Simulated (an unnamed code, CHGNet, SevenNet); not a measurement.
Ta₂Si (I4/mcm, No. 140; start mp-2783): properties by level of theory

```csv
level (code),equilibrium lattice constant a (Å),lattice parameter c (Å),formation enthalpy (eV/atom)
CHGNet-r²SCAN (CHGNet),___,5.098,-0.589
SevenNet-l3i5 (SevenNet),6.188,5.098,-0.561
LDA (unnamed code),6.092,5.010,-0.586
PBE (unnamed code),6.192,5.083,-0.562
PBE-D3(BJ) (unnamed code),6.135,___,___
PBE-D4 (unnamed code),___,5.054,-0.604
```

**Question.** What belongs in the gaps?

**Answer.** 
- CHGNet-r²SCAN (CHGNet), equilibrium lattice constant a (Å): 6.139
- PBE-D3(BJ) (unnamed code), lattice parameter c (Å): 5.031
- PBE-D3(BJ) (unnamed code), formation enthalpy (eV/atom): -0.633
- PBE-D4 (unnamed code), equilibrium lattice constant a (Å): 6.160

Caveats: the relaxation could not lower the start's symmetry, so the cell can be a saddle point above a distorted one (CHGNet-r²SCAN, SevenNet-l3i5, LDA, PBE, PBE-D3(BJ), PBE-D4). The unnamed code's density-functional and Hartree–Fock values are scalar-relativistic unless marked +SOC, with PAW data made under PBE.

The computed numbers hold no vibrational or temperature effects.

A start named mp-… is a Materials Project structure, which can be a computed phase never made.
